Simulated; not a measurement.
This concerns the strain energy of BN, cell A over cell B. The value is E(A) − E(B), in meV per atom.

A: BN (wurtzite, P6₃mc), 4 atoms in the cell, strained: lattice held at the given values, k-point mesh 14×14×7 on the run's own vectors.
```
CELL_PARAMETERS angstrom
      2.45178     0.00000     0.00000
     -1.22589     2.12331     0.00000
      0.00000     0.00000     4.31139
ATOMIC_POSITIONS crystal
  B  0.66667 0.33333 0.99925
  B  0.33333 0.66667 0.49925
  N  0.66667 0.33333 0.62575
  N  0.33333 0.66667 0.12575
```

B: BN (wurtzite, P6₃mc), 4 atoms in the cell, the unstrained reference: lattice held at the given values, close to PBE's equilibrium, k-point mesh 13×13×7 on the run's own vectors.
```
BN
1.0
    2.55394     0.00000     0.00000
   -1.27697     2.21178     0.00000
    0.00000     0.00000     4.22685
B N
2 2
Direct
  0.66667   0.33333   0.99982
  0.33333   0.66667   0.49982
  0.66667   0.33333   0.62518
  0.33333   0.66667   0.12518
```

Plane-wave PAW calculations with the program, its PAW set soft_1, cutoff 420 eV, 500 eV for r2SCAN. The structures are at rest with PBE, within the held lattices; other levels are single points on them. HSE06 runs on coarser k-point meshes, mended by the PBE difference between the two meshes. Neutral cells; Fermi-Dirac smearing of at most 0.05 eV in the solids, energies taken to zero width. The lattices are those relaxed with PBE or held as stated, so at other levels the solids can be strained, which adds to the spread. A dispersion term (D3(BJ), or D4 for r2SCAN) was computed beside these levels and is taken off wherever the name lacks it. Static lattices, no vibrational contributions. No phonons were computed, so the higher form may be unstable once its symmetry is let go.

**Question.** Predict the value from r2SCAN.

**Answer.** 65 meV/atom for A less B, so BN (wurtzite, P6₃mc) (B) lies lower.

**Question.** What do the other levels give, and how wide is the spread?

**Answer.** 
```json
[
 {"Level": "PBE", "value (meV/atom)": "74", "less r2SCAN": "9"},
 {"Level": "HSE06", "value (meV/atom)": "55", "less r2SCAN": "-10"}
]
```

The levels span 19 meV/atom, from HSE06 (55) to PBE (74).
